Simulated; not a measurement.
End structure of the (211) surface of TaAs in its 1x1 cell (cut with top plane As, bottom plane Ta), outermost plane spacing 0.38 Å in the ideal cut:

```yaml
crystal:
  lattice:
    - [6.35806, 0.00000, 0.00000]
    - [-2.82905, 7.20791, 0.00000]
    - [0.00000, 0.00000, 26.50000]
  atoms:
    - { symbol: Ta, position: [0.44400, 0.57002, 0.30995] }
    - { symbol: Ta, position: [0.01621, 0.30091, 0.32454] }
    - { symbol: As, position: [0.63240, 0.99533, 0.32527] }
    - { symbol: As, position: [0.10667, 0.64749, 0.34432] }
    - { symbol: Ta, position: [0.43864, 0.24750, 0.35819] }
    - { symbol: Ta, position: [0.93416, 0.89707, 0.37545] }
    - { symbol: As, position: [0.60262, 0.58608, 0.39675] }
    - { symbol: As, position: [0.09582, 0.23165, 0.41180] }
    - { symbol: Ta, position: [0.42282, 0.83113, 0.41397] }
    - { symbol: Ta, position: [0.91644, 0.48054, 0.43295] }
    - { symbol: As, position: [0.56622, 0.17323, 0.44955] }
    - { symbol: As, position: [0.06211, 0.82283, 0.46504] }
    - { symbol: Ta, position: [0.39197, 0.41842, 0.47695] }
    - { symbol: Ta, position: [0.87447, 0.06602, 0.48928] }
    - { symbol: As, position: [0.52966, 0.76362, 0.50916] }
    - { symbol: As, position: [0.02535, 0.40979, 0.52538] }
    - { symbol: Ta, position: [0.35743, 0.01206, 0.53343] }
    - { symbol: Ta, position: [0.84827, 0.65997, 0.54916] }
    - { symbol: As, position: [0.51075, 0.35266, 0.56643] }
    - { symbol: As, position: [0.99117, 0.00683, 0.57866] }
    - { symbol: Ta, position: [0.32881, 0.59383, 0.59436] }
    - { symbol: Ta, position: [0.81762, 0.24521, 0.60996] }
    - { symbol: As, position: [0.44575, 0.94639, 0.62849] }
    - { symbol: As, position: [0.97237, 0.59820, 0.64367] }
    - { symbol: Ta, position: [0.27009, 0.20117, 0.64618] }
    - { symbol: Ta, position: [0.76452, 0.83048, 0.65437] }
    - { symbol: As, position: [0.49966, 0.51054, 0.68377] }
    - { symbol: As, position: [0.93253, 0.14061, 0.70295] }
```

Set-up: 28 atoms, As14Ta14, 10.5 Å thick at the start (thin: gaps and levels are the slab's own); mesh 7x5x1; 0.1 eV smearing; dipole correction on; all atoms relaxed; no symmetry held; no spin, no spin-orbit, no U.

Problem. Predict the work function of the top face from PBE.

Solution. 4.84 eV

Problem. Give the surface energy (mean of two unlike faces) at the level PBE.

Solution. 2.08 J/m^2
